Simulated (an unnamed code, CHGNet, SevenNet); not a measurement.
Elastic constant C11 of tetragonal perovskite PbTiO₃: levels of theory against measurement

Reference value: 237 GPa (measured, room temperature, no zero-point or thermal correction; as tabulated in arXiv:0803.1729).

Question: What do CHGNet 0.3.0, CHGNet-r²SCAN, SevenNet-0, LDA, PBE, PBEsol, r²SCAN, HSE06, PBE0 give, and how far is each from the reference?

Answer: 
```csv
level (code),value (GPa),cell (Å³/atom),difference (%)
CHGNet 0.3.0,125,14.49,-47
CHGNet-r²SCAN,168,12.86,-29
SevenNet-0,155,14.26,-35
LDA (unnamed code),286,12.05,+21
PBE (unnamed code),170,14.10,-28
PBEsol (unnamed code),239,12.71,+0.8
r²SCAN (unnamed code),219,13.25,-7.6
HSE06 (unnamed code),196,13.59,-17.3
PBE0 (unnamed code),199,13.54,-16.0
```

The reference is not for a static lattice or low temperature, so close values are not ranked against it. Off by more than 25 %, or 35 % on the side where a correction would as a rule narrow the miss (bounds picked here): CHGNet 0.3.0 (-47 %), SevenNet-0 (-35 %), CHGNet-r²SCAN (-29 %), PBE (-28 %).

The reference isn't brought to a static lattice, while the calculations are for one, so the differences are not the levels' errors alone. A static lattice is as a rule stiffer than a warm one, by over a tenth in soft solids.  Density-functional levels without +SOC have no spin–orbit coupling. The relaxed cells differ strongly in their tetragonal stretch: at nearly equal a, c is 4.05 Å under LDA, 4.27 Å under PBEsol, 4.78 Å under PBE, 4.84 Å with SevenNet-0 and 5.01 Å with CHGNet 0.3.0. Each level is taken at its own relaxed cell. Cutoffs differ between the levels. The unnamed code's density-functional and Hartree–Fock values are scalar-relativistic unless marked +SOC, with PAW data made under PBE.

Machine-learned potentials (CHGNet 0.3.0, CHGNet-r²SCAN, SevenNet-0) are trained on DFT data: a solid inside that data is no test of them.

Differences are worked out from the printed values.

The unnamed code is a first-principles code.
